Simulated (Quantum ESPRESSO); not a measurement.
Quantum ESPRESSO run on Mo2N (I4_1/amd, 6 atoms in the cell): self-consistent single point

Level of theory: LDA (PZ), GBRV 1.5 ultrasoft (LDA) pseudopotentials (plane waves; Quantum ESPRESSO).

Input as run:

```fortran
&CONTROL
    calculation = 'scf',
    prefix = 'pwscf',
    outdir = './work',
    pseudo_dir = './',
    tprnfor = .true.,
    tstress = .true.,
/
&SYSTEM
    ibrav = 0,
    nat = 6,
    ntyp = 2,
    ecutwfc = 40,
    ecutrho = 320,
    occupations = 'smearing',
    smearing = 'fd',
    degauss = 0.0073499,
/
&ELECTRONS
    conv_thr = 1.0e-11,
    mixing_beta = 0.7,
/
ATOMIC_SPECIES
Mo    95.9500  mo_lda_v1.uspp.F.UPF
N     14.0070  n_lda_v1.2.uspp.F.UPF
ATOMIC_POSITIONS {alat}
Mo    0.00000000    0.42678549    0.77651924
Mo    0.00000000    0.00000000    0.37786266
Mo    0.00000000    0.00000000    1.21676369
Mo    0.00000000    0.42678549    0.02079393
N     0.42678549    0.00000000    0.39865659
N     0.00000000    0.00000000    0.79731317
K_POINTS {automatic}
7 7 7  0 0 0
CELL_PARAMETERS {angstrom}
  -2.14863700     2.14863700     4.01404600
   2.14863700    -2.14863700     4.01404600
   2.14863700     2.14863700    -4.01404600
```

The program printed (abridged):

```
     Message from routine setup:
     using ibrav=0 with symmetry is DISCOURAGED, use correct ibrav instead
     G-vector sticks info
     --------------------
     sticks:   dense  smooth     PW     G-vecs:    dense   smooth      PW
     Sum        2219    1113    341                48343    17003    2945

     bravais-lattice index     =            0
     lattice parameter (alat)  =       9.5138  a.u.
     unit-cell volume          =     500.2246 (a.u.)^3
     number of atoms/cell      =            6
     number of atomic types    =            2
     number of electrons       =        66.00
     number of Kohn-Sham states=           40
     kinetic-energy cutoff     =      40.0000  Ry
     charge density cutoff     =     320.0000  Ry
     scf convergence threshold =      1.0E-11
     mixing beta               =       0.7000
     number of iterations used =            8  plain     mixing
     Exchange-correlation= SLA  PZ   NOGX NOGC
                           (   1   1   0   0   0   0   0)

     crystal axes: (cart. coord. in units of alat)
               a(1) = (  -0.426785   0.426785   0.797313 )
               a(2) = (   0.426785  -0.426785   0.797313 )
               a(3) = (   0.426785   0.426785  -0.797313 )

     reciprocal axes: (cart. coord. in units 2 pi/alat)
               b(1) = (  0.000000  1.171549  0.627106 )
               b(2) = (  1.171549  0.000000  0.627106 )
               b(3) = (  1.171549  1.171549  0.000000 )

     ./mo_lda_v1.uspp.F.UPF
     Pseudo is Ultrasoft + core correction, Zval = 14.0
     Using radial grid of  889 points,  6 beta functions with:
     Q(r) pseudized with  6 coefficients,  rinner =    1.000   1.000   1.000
                                                       1.000   1.000

     ./n_lda_v1.2.uspp.F.UPF
     Pseudo is Ultrasoft + core correction, Zval =  5.0
     Using radial grid of  729 points,  4 beta functions with:
     Q(r) pseudized with  8 coefficients,  rinner =    0.900   0.900   0.900

     atomic species   valence    mass     pseudopotential
     Mo               14.00    95.95000     Mo( 1.00)
     N                 5.00    14.00700     N ( 1.00)

     16 Sym. Ops., with inversion, found ( 8 have fractional translation)

   Cartesian axes

     site n.     atom                  positions (alat units)
         1        Mo     tau(   1) = (   0.0000000   0.4267855   0.7765192  )
         2        Mo     tau(   2) = (   0.0000000   0.0000000   0.3778627  )
         3        Mo     tau(   3) = (   0.0000000   0.0000000   1.2167637  )
         4        Mo     tau(   4) = (   0.0000000   0.4267855   0.0207939  )
         5        N      tau(   5) = (   0.4267855   0.0000000   0.3986566  )
         6        N      tau(   6) = (   0.0000000   0.0000000   0.7973132  )

     number of k points=    40  Fermi-Dirac smearing, width (Ry)=  0.0073
                       cart. coord. in units 2pi/alat
        k(    1) = (   0.0000000   0.0000000   0.0000000), wk =   0.0058309
        k(    2) = (   0.1673641   0.1673641   0.0000000), wk =   0.0233236
        k(    3) = (   0.3347282   0.3347282   0.0000000), wk =   0.0233236
   [... 37 lines left out ...]

     Dense  grid:    48343 G-vectors     FFT dimensions: (  60,  60,  60)

     Smooth grid:    17003 G-vectors     FFT dimensions: (  40,  40,  40)

     Initial potential from superposition of free atoms

     starting charge      65.9966, renormalised to      66.0000

     Self-consistent Calculation

     iteration #  1     ecut=    40.00 Ry     beta= 0.70
     Davidson diagonalization with overlap
     ethr =  1.00E-02,  avg # of iterations =  2.0

     negative rho (up, down):  8.517E-05 0.000E+00

     total energy              =    -598.02218042 Ry
     estimated scf accuracy    <       0.83699451 Ry

     iteration #  2     ecut=    40.00 Ry     beta= 0.70
     Davidson diagonalization with overlap
     ethr =  1.27E-03,  avg # of iterations =  4.6

     total energy              =    -597.93971076 Ry
     estimated scf accuracy    <       3.01075858 Ry

     iteration #  3     ecut=    40.00 Ry     beta= 0.70
     Davidson diagonalization with overlap
     ethr =  1.27E-03,  avg # of iterations =  4.1

     total energy              =    -598.47751633 Ry
     estimated scf accuracy    <       0.01840758 Ry

   [... 7 blocks of this kind left out ...]

     iteration # 11     ecut=    40.00 Ry     beta= 0.70
     Davidson diagonalization with overlap
     ethr =  1.53E-13,  avg # of iterations =  7.1

     negative rho (up, down):  8.404E-06 0.000E+00

     total energy              =    -598.48134228 Ry
     estimated scf accuracy    <          2.5E-10 Ry

     iteration # 12     ecut=    40.00 Ry     beta= 0.70
     Davidson diagonalization with overlap
     ethr =  1.53E-13,  avg # of iterations =  3.8

     negative rho (up, down):  8.406E-06 0.000E+00

     End of self-consistent calculation

          k = 0.0000 0.0000 0.0000 (  2115 PWs)   bands (ev):

   -41.3825 -41.2173 -41.2046 -41.1711 -15.9109 -15.6905 -15.6905 -15.6820
   -15.6820 -15.4702 -15.4535 -15.3276 -15.3276 -15.0793 -14.8795 -14.8795
     3.1716   3.8047  13.4711  14.4422  14.4422  14.8323  14.9256  15.0689
    15.0689  15.2412  15.8790  18.1453  18.1453  18.9327  19.3330  19.3330
    19.7380  19.7380  19.8113  20.5367  21.8614  22.4071  22.6226  22.7968

          k = 0.1674 0.1674 0.0000 (  2157 PWs)   bands (ev):

   -41.3661 -41.2228 -41.2114 -41.1754 -15.8720 -15.8075 -15.7855 -15.6286
   -15.6223 -15.4994 -15.4010 -15.2847 -15.2489 -15.1122 -14.9469 -14.8847
     3.4246   4.0022  13.2809  13.5866  13.9222  14.4308  14.6369  14.9318
    15.3148  15.8316  16.2598  17.9728  18.3553  18.4626  18.5855  19.2341
    19.7629  19.9035  20.9408  21.0580  21.3970  22.0092  22.3647  22.7119

   [... 38 blocks of this kind left out ...]

     the Fermi energy is    20.2335 ev

!    total energy              =    -598.48134228 Ry
     estimated scf accuracy    <          1.1E-13 Ry
     smearing contrib. (-TS)   =      -0.01042626 Ry
     internal energy E=F+TS    =    -598.47091603 Ry

     The total energy is F=E-TS. E is the sum of the following terms:
     one-electron contribution =     -72.71566239 Ry
     hartree contribution      =      78.09084082 Ry
     xc contribution           =     -87.52376680 Ry
     ewald contribution        =    -516.32232766 Ry

     convergence has been achieved in  12 iterations

     negative rho (up, down):  8.406E-06 0.000E+00

     Forces acting on atoms (cartesian axes, Ry/au):

     atom    1 type  1   force =     0.00000000    0.00000000    0.01603141
     atom    2 type  1   force =     0.00000000    0.00000000    0.01603141
     atom    3 type  1   force =    -0.00000000   -0.00000000   -0.01603141
     atom    4 type  1   force =     0.00000000    0.00000000   -0.01603141
     atom    5 type  2   force =    -0.00000000    0.00000000    0.00000000
     atom    6 type  2   force =     0.00000000    0.00000000   -0.00000000

     Total force =     0.032063     Total SCF correction =     0.000000

     negative rho (up, down):  8.406E-06 0.000E+00
          total   stress  (Ry/bohr**3)                   (kbar)     P=     -205.54
  -0.00140216  -0.00000000  -0.00000000         -206.26       -0.00       -0.00
  -0.00000000  -0.00140216  -0.00000000           -0.00     -206.26       -0.00
  -0.00000000  -0.00000000  -0.00138734           -0.00       -0.00     -204.08

   JOB DONE.
```

The run converged in 12 iterations.

The starting cell comes from a database of computed structures (which also holds hypothetical and non-ambient phases and stackings), without a prior relaxation at this level. Its lattice was rescaled by a random factor within 2.5 % of one. Spin polarisation is off. With a pressure of about -21 GPa the cell is away from its equilibrium volume at this level.

Cost on one core of a shared machine: roughly 60 s.
